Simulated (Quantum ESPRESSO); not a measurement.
## Refining one setting for VN (Fm-3m, 2 atoms in the cell)

```xyz
2
Lattice="0.0000 2.0625 2.0625 2.0625 0.0000 2.0625 2.0625 2.0625 0.0000" Properties=species:S:1:pos:R:3 pbc="T T T"
V      0.0000     0.0000     0.0000
N      2.0625     2.0625     2.0625
```

Method: PBE, GBRV 1.5 ultrasoft (PBE) pseudopotentials (plane waves; Quantum ESPRESSO).

The starting cell comes from a database of computed structures (which also holds hypothetical and non-ambient phases and stackings), without a prior relaxation at this level. Spin polarisation is off, so a magnetic state, if there is one, cannot be reached.

Held fixed: ecutwfc = 50 Ry; ecutrho = 400 Ry; occupations = smearing; smearing = methfessel-paxton; degauss = 0.0036749 Ry; potentials = {V: v_pbe_v1.4.uspp.F.UPF, N: n_pbe_v1.2.uspp.F.UPF}; conv_thr = 1e-10 Ry; mixing_beta = 0.5.

One setting was refined from run 1 to run 14; energies are per atom, relative to the last run.

```json
[
 {"run": "1", "ΔF (meV/atom)": "9762.4", "pressure (GPa)": "151.14", "k-points": "1", "iterations": "43"},
 {"run": "2", "ΔF (meV/atom)": "163.7", "pressure (GPa)": "3.12", "k-points": "4", "iterations": "13"},
 {"run": "3", "ΔF (meV/atom)": "-9.0", "pressure (GPa)": "-2.26", "k-points": "8", "iterations": "13"},
 {"run": "4", "ΔF (meV/atom)": "-27.8", "pressure (GPa)": "-2.82", "k-points": "10", "iterations": "12"},
 {"run": "5", "ΔF (meV/atom)": "24.2", "pressure (GPa)": "-1.19", "k-points": "16", "iterations": "12"},
 {"run": "6", "ΔF (meV/atom)": "2.7", "pressure (GPa)": "-2.10", "k-points": "29", "iterations": "12"},
 {"run": "7", "ΔF (meV/atom)": "4.1", "pressure (GPa)": "-2.02", "k-points": "35", "iterations": "13"},
 {"run": "8", "ΔF (meV/atom)": "0.30", "pressure (GPa)": "-2.15", "k-points": "56", "iterations": "12"},
 {"run": "9", "ΔF (meV/atom)": "-1.50", "pressure (GPa)": "-2.21", "k-points": "84", "iterations": "11"},
 {"run": "10", "ΔF (meV/atom)": "0.29", "pressure (GPa)": "-2.17", "k-points": "120", "iterations": "11"},
 {"run": "11", "ΔF (meV/atom)": "-1.29", "pressure (GPa)": "-2.18", "k-points": "195", "iterations": "12"},
 {"run": "12", "ΔF (meV/atom)": "-0.50", "pressure (GPa)": "-2.17", "k-points": "328", "iterations": "12"},
 {"run": "13", "ΔF (meV/atom)": "0.16", "pressure (GPa)": "-2.16", "k-points": "560", "iterations": "12"},
 {"run": "14", "ΔF (meV/atom)": "0.00", "pressure (GPa)": "-2.15", "k-points": "969", "iterations": "12"}
]
```

**Question.** The k-points column counts the points left after symmetry reduction. Which Γ-centred n × n × n mesh was used in each run?

**Answer.** In order, as K_POINTS settings: automatic 1 1 1 0 0 0, automatic 3 3 3 0 0 0, automatic 4 4 4 0 0 0, automatic 5 5 5 0 0 0, automatic 6 6 6 0 0 0, automatic 8 8 8 0 0 0, automatic 9 9 9 0 0 0, automatic 11 11 11 0 0 0, automatic 13 13 13 0 0 0, automatic 15 15 15 0 0 0, automatic 18 18 18 0 0 0, automatic 22 22 22 0 0 0, automatic 27 27 27 0 0 0, automatic 33 33 33 0 0 0.
